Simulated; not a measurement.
Base system: La2O3 (space group P-3m1, No. 164; a = 3.940 Å, c = 6.188 Å).

The values are results of PBE, scalar-relativistic without spin-orbit coupling, earlier PAW set, not measurements.

Base values:

The gap character comes out as indirect, L → M, the smallest direct gap is 3.97 eV and the band gap comes out as 3.83 eV.

Modification: every O is replaced by S, then cell and atoms are relaxed.

Tabulated Pauling electronegativity and covalent radius: O 3.44, 0.66 Å; S 2.58, 1.05 Å.

Problem. What happens to the gap character?

Solution. The gap character changes from indirect, L → M to indirect, Γ → M.

Problem. What happens to the smallest direct gap?

Solution. The smallest direct gap shrinks by 1.64 eV (3.97 eV → 2.33 eV).

Problem. What does the calculation give for the hole mass after the change?

Solution. The hole mass is 0.39 mₑ along c, 0.60 mₑ across (at Γ).

Problem. What does the calculation give for the band gap after the change?

Solution. The band gap drops by 1.577 eV (3.83 eV → 2.26 eV).

Effective masses come from finite differences of ±0.01 Å⁻¹. Stability against distortions was not tested. As relaxed here, La2S3 is a hypothetical phase, not in the database extracts checked.
